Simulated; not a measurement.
**Pressure series in Yb**

The parent structure is Yb in the fcc (Cu type) structure (space group Fm-3m, No. 225; a = 5.067 Å).

Cell and atoms are relaxed at each pressure.

The values are results of PBEsol, PAW, 420 eV (spin-orbit coupling left out), earlier PAW set, not measurements.

Notes on the quantities. enthalpy: H = E + PV relative to the base's energy.

```tsv
change	enthalpy	shortest interatomic distance	density
base	–	3.583 Å	8.84 g/cm³
pressure −2 GPa	-0.43 eV/atom	3.723 Å	7.87 g/cm³
pressure −1 GPa	-0.21 eV/atom	3.646 Å	8.39 g/cm³
pressure 1.8 GPa	+0.35 eV/atom	3.494 Å	9.53 g/cm³
pressure 4.2 GPa	+0.79 eV/atom	…	…
pressure 9 GPa	+1.57 eV/atom	3.275 Å	11.57 g/cm³
pressure 18 GPa	+2.86 eV/atom	3.117 Å	13.41 g/cm³
pressure 30 GPa	+4.36 eV/atom	2.985 Å	15.28 g/cm³
pressure 45 GPa	+6.02 eV/atom	2.876 Å	17.08 g/cm³
pressure 60 GPa	+7.53 eV/atom	2.797 Å	18.57 g/cm³
```

### Question
What belongs in the blanks?

### Answer

- pressure 4.2 GPa, shortest interatomic distance: 3.404 Å
- pressure 4.2 GPa, density: 10.31 g/cm³

The state of the 4f shell was not checked for lower solutions. Load acts through the strain it causes; cell and atoms are relaxed under it. Whether these cells are dynamically stable was not tested. No other phases were tried under pressure. Seeded moments were not kept for the base. The final runs are not spin-polarised.
